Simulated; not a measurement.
Worked example: self-consistent single point of a (110) slab of KHgF3 (cut from a parent of space group no. 65; 10 atoms in the cell).

Computed with LDA (PW92), default PAW files made with PBE (plane waves).

The change in words: vacuum of 6 angstrom (first run: 14 Å); efield.axis: default → 3; efield.dipole_correction: default → true. Reference geometry:
```xyz
10
Lattice="4.5108 0.0000 0.0000 0.0000 4.5190 0.0000 0.0000 0.0000 20.7785" Properties=species:S:1:pos:R:3 pbc="T T T"
F      0.0000     0.4632     7.0000
F      0.0000     2.7270     9.2595
F      2.2554     2.7227     7.0000
F      0.0000     0.4719    11.5190
F      0.0000     2.7357    13.7785
F      2.2554     2.7314    11.5190
Hg     0.0000     2.7227     7.0000
Hg     0.0000     2.7314    11.5190
K      2.2554     0.4675     9.2595
K      2.2554     0.4762    13.7785
```

Reference input (self-consistent single point, DFT, LDA (PW92), plane waves, default PAW files made with PBE): basis.ecutwfc = 420 eV; kpoints.mp_grid.grid = 5 5 1; hamiltonian.xc = lda; hamiltonian.pseudopotentials = {kind: paw} (the program's default PAW files); scf.occupations.method = fermi_dirac; scf.occupations.width = 0.05 eV. This run's input differs from it in these lines:

Input:
```diff
@@ -4,14 +4,14 @@
     - [0.000000, 4.519001, 0.000000]
-    - [0.000000, 0.000000, 20.778514]
+    - [0.000000, 0.000000, 12.778533]
   atoms:
-    - { symbol: F, position: [0.000000, 0.102505, 0.336886] }
-    - { symbol: F, position: [0.000000, 0.603461, 0.445629] }
-    - { symbol: F, position: [0.500000, 0.602505, 0.336886] }
-    - { symbol: F, position: [0.000000, 0.104418, 0.554371] }
-    - { symbol: F, position: [0.000000, 0.605374, 0.663114] }
-    - { symbol: F, position: [0.500000, 0.604418, 0.554371] }
-    - { symbol: Hg, position: [0.000000, 0.602505, 0.336886] }
-    - { symbol: Hg, position: [0.000000, 0.604418, 0.554371] }
-    - { symbol: K, position: [0.500000, 0.103461, 0.445629] }
-    - { symbol: K, position: [0.500000, 0.105374, 0.663114] }
+    - { symbol: F, position: [0.000000, 0.102505, 0.234769] }
+    - { symbol: F, position: [0.000000, 0.603461, 0.411590] }
+    - { symbol: F, position: [0.500000, 0.602505, 0.234769] }
+    - { symbol: F, position: [0.000000, 0.104418, 0.588410] }
+    - { symbol: F, position: [0.000000, 0.605374, 0.765231] }
+    - { symbol: F, position: [0.500000, 0.604418, 0.588410] }
+    - { symbol: Hg, position: [0.000000, 0.602505, 0.234769] }
+    - { symbol: Hg, position: [0.000000, 0.604418, 0.588410] }
+    - { symbol: K, position: [0.500000, 0.103461, 0.411590] }
+    - { symbol: K, position: [0.500000, 0.105374, 0.765231] }
 basis:
@@ -23,2 +23,5 @@
   pseudopotentials: { kind: paw }
+efield:
+  axis: 3
+  dipole_correction: true
 scf:
@@ -28,3 +31,2 @@
   eigenvalues: true
-  stress: true
```

The program printed (abridged):

```
SCF iter   1: F=—  HF=-34800.968517 eV  |F-HF|=—  |Δ(HF+E_count)|=         —  Δρ=1.42e-2  dr2=3.93e-1  ethr=1.77e-3  p=0.283 e·Å  D=1.96e-1 V/Å  ΔV_dip=-2.51 eV  dr2_dipole=2.17e-4  V_vac-E_F(+/−)=3.59/6.09 eV  ⟨swp⟩=6.3  Hψ=2089  notcnv=0  defer=14
all-band conjugate gradients solve this SCF's bands
efield: sawtooth ramp at fractional position 0.9500 (placed from the atoms, in the widest stretch of the axis that holds none …
   [... lines left out ...]
WARN: efield: at this solve's end the planar-averaged density reaches 1.90e-2 e/Å³ inside the ramp window [0.8717, 0.1283] (bound 1e-5 e/Å³) …
SCF 1 converged in 9 iterations: F = -34800.862260 eV  dr2 = 1.99e-8
Free energy (F): -34800.862260 eV
Internal energy: -34800.861266 eV  (E = F + TS)
E sigma→0 (E₀):  -34800.861763 eV
Entropy (-TS):   -0.000994 eV (-0.099 meV/atom)
Fermi energy:    1.559265 eV
Dipole field:    D = 0.188760 V/Å  (p = 0.271723 e·Å, saw-weighted, corrected)
Work function:   Φ+ = withheld (plateau slope 9.8e-1 eV/Å)   Φ− = withheld (plateau slope 1.2e0 eV/Å)
Levels:          The Fermi level and band energies are counted from a zero that moves with the ramp; work functions are not
Vacuum region:   at the solve's end the planar-averaged density reaches 1.90e-2 e/Å³ inside the ramp window [0.8717, 0.1283] (bound 1e-5 e/Å³)
--- Forces (eV/Å), atoms counted from 1 ---
  atom   1  F      0.00000000     0.00242972     0.21308671
   [... lines left out ...]
  atom   4  F      0.00000000     0.00033168     0.06150825
  atom   5  F      0.00000000    -0.00179300     0.16408023
  atom   6  F      0.00000000    -0.00030139     0.06027946
  atom   7  Hg    -0.00000000     0.00097967    -0.01510635
  atom   8  Hg     0.00000000     0.00048220     0.16445630
  atom   9  K     -0.00000000    -0.00025127    -0.08898867
  atom  10  K     -0.00000000    -0.00038043    -0.86938458
```

The run converged in 9 iterations. Against the reference run the free energy rises by 1.6 meV/atom, the largest force goes from 0.784 to 0.869 eV/Å and the gap on the mesh goes from 0.310 to 0.449 eV. These shifts don't show the effect of the dipole correction alone: 6 Å of vacuum is too thin for it, the slab's density reaches into the ramp, and the potential has no flat plateau from which to read a work function. The reference run has more vacuum but no dipole correction, though the slab's two faces differ.

The starting cell comes from a database of computed structures (which also holds hypothetical and non-ambient phases and stackings), without a prior relaxation at this level. The slab is cut from that crystal, and its faces are unrelaxed. Its lattice was rescaled by up to half a per cent. Spin-orbit coupling is off. Spin polarisation is off, though cut faces can carry moments; a gap of a slab can lie between surface states.
